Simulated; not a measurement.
**AlAs in the wurtzite structure (space group P6_3mc, No. 186; a model cell, its experimental status unchecked)**

```
CELL_PARAMETERS angstrom
      4.04144     0.00000     0.00000
     -2.02072     3.49999     0.00000
      0.00000     0.00000     6.64378
ATOMIC_POSITIONS crystal
  Al 0.66667 0.33333 0.99985
  Al 0.33333 0.66667 0.49985
  As 0.66667 0.33333 0.62535
  As 0.33333 0.66667 0.12535
```

All numbers come from PBE (plane waves to 420 eV, PAW, no SOC). k-mesh 9×9×5 (Γ-centred); smearing 0.05 eV (Fermi–Dirac).

The volume per atom is 23.49 Å³, the density is 3.60 g/cm³ and the band gap comes out as 1.70 eV, direct at Γ. The electron mass is 1.0 mₑ along c, 0.13 mₑ across. The total energy comes out as -2697.302 eV/atom (σ→0; compares only within this code and set-up).

Masses are band curvatures over ±0.01 Å⁻¹ around the edge. No phonon test of stability was made. This is not the structure that AlAs has at room temperature and ambient pressure.

The program is an electronic-structure code.
